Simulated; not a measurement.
Base system: MoTe2 in the 2H-MoS2 type structure (space group P6_3/mmc, No. 194; a = 3.497 Å, c = 13.696 Å; layered, stacked along the Cartesian z axis). Axes: x lies along a and z along c of the hexagonal cell.

All numbers come from PBE-D3(BJ), no spin-orbit coupling.

Strains are applied to the cell and any free atomic positions relax; under biaxial strain the out-of-plane vector relaxes too.

One change was made to it. Results:

```tsv
quantity	base	after
shortest interatomic distance	2.716 Å	2.712 Å
band gap	0.60 eV	0.75 eV
```

Task: Name the change that was made.
A) strain tensor (xx, yy, zz, yz, xz, xy) = (−0.84, +0.00, +2.31, +0.47, +0.26, −0.36) %
B) uniaxial strain ε_xx = +3.34 %
C) biaxial strain +2.00 %, plane normal [001], relaxed out of plane

Result: A, strain tensor (xx, yy, zz, yz, xz, xy) = (−0.84, +0.00, +2.31, +0.47, +0.26, −0.36) %. For comparison, the band gap in the other runs: uniaxial strain ε_xx = +3.34 % gives 0.59 eV; biaxial strain +2.00 %, plane normal [001], relaxed out of plane gives 0.52 eV.

Spin-orbit coupling, missing from the scalar runs, can matter with Te. No phonon test of stability was made. The program warned that a D3 coordination switch lies within reach, so dispersion energies are less smooth here.
